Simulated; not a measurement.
## Worked example: self-consistent single point of a (001) slab of Ba(MgSb)2 (cut from a parent of space group no. 164; 5 atoms in the cell) in the unnamed code

Level of theory: PBEsol, default PAW files made with PBE (plane waves; the unnamed code).

The input file:

Unnamed-code input:
```yaml
# BaMg2Sb2
crystal:
  lattice:
    - [4.784144, 0.000000, 0.000000]
    - [-2.392072, 4.143191, 0.000000]
    - [0.000000, 0.000000, 20.163103]
  atoms:
    - { symbol: Ba, position: [0.000000, 0.000000, 0.499997] }
    - { symbol: Mg, position: [0.666667, 0.333333, 0.652831] }
    - { symbol: Mg, position: [0.333333, 0.666667, 0.347169] }
    - { symbol: Sb, position: [0.666667, 0.333333, 0.390649] }
    - { symbol: Sb, position: [0.333333, 0.666667, 0.609346] }
basis:
  ecutwfc: 30.9 Ry
kpoints:
  mp_grid: { grid: [6, 6, 1] }
hamiltonian:
  xc: pbesol
  pseudopotentials: { kind: paw }
scf:
  occupations: { method: fermi_dirac, width: 0.0037 Ry }
output:
  forces: true
  eigenvalues: true
  stress: true
```

Output (repeated stretches shortened):

```
WARN the atoms were moved onto the symmetric positions of the space group found under crystal.symmetry.tolerance 1.0e-5 (fractional …
WARN dft: RAYON_NUM_THREADS=1 ignored (pool sized by the plan → 1); use --threads N
Pseudopotentials: kind: paw
Pseudopotential: Ba, paw, valence charge 10
Pseudopotential: Mg, paw, valence charge 10
Pseudopotential: Sb, paw, valence charge 15
Crystal: 5 atoms, lattice volume = 399.665 Å³
Basis set: ecut = 420.4159175005146 eV, 7741 PW (Γ), exchange–correlation on 64×64×270 points (8 copies of the dense FFT grid, shifted against one another)
Bands: 36, of which v1, the nominal top of the filled ones, is band 30 counted from 1 (29 counted from 0)
Symmetry: 12 space group operations
Space group: P-3m1 (ITA 164), of the structure as read, at distance tolerance 7.4e-5 Å
k-points: 7 of 36
PAW frozen core: Ba, regenerated for the run's functional, and the local potential with it
PAW frozen core: Mg, regenerated for the run's functional, and the local potential with it
PAW frozen core: Sb, regenerated for the run's functional, and the local potential with it
Initial density: superposition of atomic densities (neutral atoms: chi_scale 0, normalization atom), corrected by the library's trained network
Initial wavefunctions: pseudopotential atomic-orbital guess
Eigensolver: davidson
Functional: x = pbesol(κ = 0.804, μ = 0.12345679012345678), c = pbesol(β = 0.046)
SCF iter   1: F=—  HF=-22505.190176 eV  |F-HF|=—  |Δ(HF+E_count)|=         —  Δρ=2.05e-3  dr2=2.11e-2  ethr=1.77e-3  ⟨swp⟩=13.0  Hψ=1414  notcnv=0
all-band conjugate gradients solve this SCF's bands
preconditioner: auto → Resta (q_TF=auto, 1.989 Å⁻¹)
SCF iter   2: F=—  HF=-22505.190755 eV  |F-HF|=—  |Δ(HF+E_count)|=   5.79e-4  Δρ=1.05e-3  dr2=7.48e-3  ethr=3.51e-5  ⟨swp⟩=2.9  Hψ=505  notcnv=0  defer=1
SCF iter   3: F=—  HF=-22505.192067 eV  |F-HF|=—  |Δ(HF+E_count)|=   1.31e-3  Δρ=3.26e-4  dr2=4.97e-3  ethr=1.25e-5  ⟨swp⟩=3.3  Hψ=483  notcnv=0  defer=1
SCF iter   4: F=—  HF=-22505.191292 eV  |F-HF|=—  |Δ(HF+E_count)|=   7.75e-4  Δρ=1.45e-4  dr2=1.61e-4  ethr=8.28e-6  ⟨swp⟩=2.0  Hψ=282  notcnv=0  defer=1
SCF iter   5: F=—  HF=-22505.191303 eV  |F-HF|=—  |Δ(HF+E_count)|=   1.09e-5  Δρ=5.05e-5  dr2=5.15e-5  ethr=2.68e-7  ⟨swp⟩=2.1  Hψ=461  notcnv=0  defer=1
SCF iter   6: F=—  HF=-22505.191403 eV  |F-HF|=—  |Δ(HF+E_count)|=   1.00e-4  Δρ=1.45e-5  dr2=1.44e-6  ethr=8.58e-8  ⟨swp⟩=2.0  Hψ=313  notcnv=0  defer=1
SCF iter   7: F=-22505.191405 eV  HF=-22505.191405 eV  |F-HF|=6.15e-8  |Δ(HF+E_count)|=   1.28e-6  Δρ=2.90e-6  dr2=5.97e-8  ethr=1.67e-10  ⟨swp⟩=9.1  Hψ=1527  notcnv=0
SCF 1 converged in 7 iterations: F = -22505.191405 eV  dr2 = 5.97e-8
SCF converged after 7 iterations
Free energy (F): -22505.191405 eV
Harris-Foulkes:  -22505.191405 eV  (|F-HF|=6.15e-8)
Internal energy: -22505.191396 eV  (E = F + TS)
E sigma→0 (E₀):  -22505.191400 eV
Entropy (-TS):   -0.000008 eV (-0.002 meV/atom)
Fermi energy:    1.102248 eV
--- Per-component energies (eV) ---
  E_band       = -1512.243459
  E_kinetic    = 732.336467
  E_local      = -26636.028340  (includes V_loc(G=0)·N_el)
  E_nonlocal   = 981.014812
  E_hartree    = 12448.381598
  E_xc         = -496.341685
  E_vxc        = -399.629042  (∫ρ·V_xc dr)
  E_paw        = -14706.282874  (= ΣΔE_a)
  E_vpaw       = -1086.687095  (= ΣTr[D̂ρ^β])
  E_aug_tail   = -0.000011  (compensation charges beyond the density's cutoff)
  E_ewald      = 5170.795764
  E_core_change = 0.932872  (= ΣΔE_core)
  E_smearing   = -0.000008  (= −TS)
  E_closure    = 0.000000  (closes the sum)
  Σ components = -22505.191405   (vs F -22505.191405, Δ=0.00e0)
--- Forces (eV/Å), atoms counted from 1 ---
  atom   1  Ba    -0.00000000     0.00000000     0.00000000
  atom   2  Mg    -0.00000000     0.00000000    -0.67585273
  atom   3  Mg     0.00000000    -0.00000000     0.67585273
  atom   4  Sb    -0.00000000     0.00000000    -0.50037829
  atom   5  Sb     0.00000000    -0.00000000     0.50037829
  max |Σ_I F_I| component: 2.22e-16 eV/Å
--- Stress (GPa, compression-positive) ---
       -1.070047      -0.000000      -0.000000
       -0.000000      -1.070047       0.000000
       -0.000000       0.000000      -0.785491
  P = ⅓ Tr σ = -0.9752 GPa (-9.752 kbar)
  The stress holds the Pulay correction. Without it, at fixed plane waves, as pw.x and ABINIT print it: P = -0.9804 GPa
--- Band table (eV; the first three rows and the last of 7) ---
  k-point 0: bands = ["-75.2794", "-75.2794", "-42.2789", "-42.2789", "-42.1879", "-42.1879", "-42.1879", "-42.1879", "-26.9442", "-26.8638", "-26.8638", "-26.8637", "-26.8637", "-26.8454", "-26.8454", "-26.8453", "-26.8453", "-26.8440", "-26.8436", [...]
  k-point 1: bands = ["-75.2794", "-75.2794", "-42.2789", "-42.2789", "-42.1880", "-42.1880", "-42.1879", "-42.1879", "-26.9514", "-26.8638", "-26.8636", "-26.8634", "-26.8566", "-26.8455", "-26.8454", "-26.8452", "-26.8442", "-26.8438", "-26.8413", [...]
  k-point 2: bands = ["-75.2794", "-75.2794", "-42.2789", "-42.2789", "-42.1880", "-42.1880", "-42.1879", "-42.1879", "-26.9623", "-26.8640", "-26.8631", "-26.8630", "-26.8516", "-26.8456", "-26.8453", "-26.8451", "-26.8436", "-26.8435", "-26.8290", [...]
  k-point 6: bands = ["-75.2794", "-75.2794", "-42.2789", "-42.2789", "-42.1880", "-42.1880", "-42.1880", "-42.1880", "-26.9688", "-26.8635", "-26.8635", "-26.8634", "-26.8500", "-26.8454", "-26.8454", "-26.8452", "-26.8433", "-26.8433", "-26.8182", [...]
```

The run converged in 7 iterations.

The starting cell comes from a database of computed structures (which also holds hypothetical and non-ambient phases and stackings), without a prior relaxation at this level. The slab is cut from that crystal, and its faces are unrelaxed. Its lattice was rescaled by up to half a per cent. Spin-orbit coupling is off.
